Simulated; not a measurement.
Start from MgMn6Sn6 (space group P6/mmm, No. 191; a = 5.3618 Å, c = 8.8199 Å; ferromagnetic; a cell from a computed database, its experimental status unchecked). Axes: x lies along a and z along c of the hexagonal cell.

The values are results of plane-wave PAW DFT at the PBEsol level (unnamed code 420 eV), scalar-relativistic without spin-orbit coupling, not measurements.

For the base:

```
Property    Value
--------  -------
Pressure  0.0 GPa
```

Now apply this change: uniaxial strain ε_yy = +0.40 %, all other strain components held at zero; the atoms relax in the strained cell.

Problem. What happens to the pressure and energy relative to the base?

Solution. The pressure (mean of the normal stresses, compression positive) goes from zero to -0.5 GPa; the energy hardly moves.

The magnetic state is the one reached from the starting moments; the real material's order can differ, and small cells can't hold many antiferromagnetic ones. Without a gap, meshes like the base's 8×8×5 leave anisotropic stresses uncertain by several tenths of a GPa, and small strain energies with them. Stability against distortions was not tested.
